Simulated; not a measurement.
Take Ge$_{2}$Sb$_{2}$Te$_{5}$ (Petrov stacking, one of several proposed layer orders, here with Ge–Te layers on both sides of the Te–Te gap; space group P-3m1, No. 164; a = 4.2342 Å, c = 17.4364 Å) as the base. Axes: x lies along a and z along c of the hexagonal cell.

All numbers come from PBE-D3(BJ) (PAW; 420 eV plane waves; without spin-orbit coupling), earlier PAW set.

Strains are applied to the cell and any free atomic positions relax; under biaxial strain the out-of-plane vector relaxes too.

One change was made to it. Results:

```csv
quantity,base,after
"pressure (mean of the normal stresses, compression positive)",0.0 GPa,-2.5 GPa
band gap,zero,zero
shortest interatomic distance,2.832 Å,2.839 Å
```

Q: What was done to the base?
(A) uniaxial strain ε_yy = +5.78 %
(B) biaxial strain +3.71 %, plane normal [001], relaxed out of plane
(C) biaxial strain +1.92 %, plane normal [001], relaxed out of plane

A: A, uniaxial strain ε_yy = +5.78 %. For comparison, the pressure in the other runs: biaxial strain +1.92 %, plane normal [001], relaxed out of plane gives -0.9 GPa; biaxial strain +3.71 %, plane normal [001], relaxed out of plane gives -1.7 GPa.

Spin-orbit coupling, missing from the scalar runs, can matter with Sb and Te. No phonon test of stability was made. The final runs are not spin-polarised. The program warned that a D3 coordination switch lies within reach, so dispersion energies are less smooth here. The zero or small gap of Ge2Sb2Te5 can change with the level of theory.
